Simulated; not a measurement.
**Bulk modulus of PtSb (model structure, started from the CoSn type, P6/mmm, No. 191, 6 atoms in the cell) at several levels of theory**

No measured value is used here.

```tsv
level (code)	value (GPa)	cell (Å³/atom)
LDA	138	21.00
PBEsol	130	21.42
r²SCAN	118	21.84
```

The crystal itself was run without spin with LDA, PBEsol, r²SCAN; a magnetic state was not tried in these runs. Density-functional levels without +SOC have no spin–orbit coupling. LDA, PBEsol, r²SCAN: the bulk modulus is −V dP/dV from two cells at ±2 % in volume, whose shape was free to relax. Each level is taken at its own relaxed cell, and these differ in shape: a = 5.76 Å and c = 4.38 Å with LDA, 5.80 and 4.41 Å with PBEsol, but 5.97 and 4.24 Å with r²SCAN. Between the cells at ±2 %, the relaxation left c/a exactly at its starting value with LDA and PBEsol, so these two values are in effect for a uniformly scaled cell, while with r²SCAN c hardly changed and a took up the volume. The lower r²SCAN value thus belongs to a flatter cell whose shape did relax, which by itself can lower a bulk modulus, so the gap to the other two isn't purely an effect of the functional. Cutoffs differ between the levels. The program's density-functional and Hartree–Fock values are scalar-relativistic unless marked +SOC, with PAW data made under PBE.

A model structure was made by putting elements into a prototype or built by hand; it is no filed structure, need not be a known phase, and can be a saddle point held by its symmetry.

The program is a first-principles code.
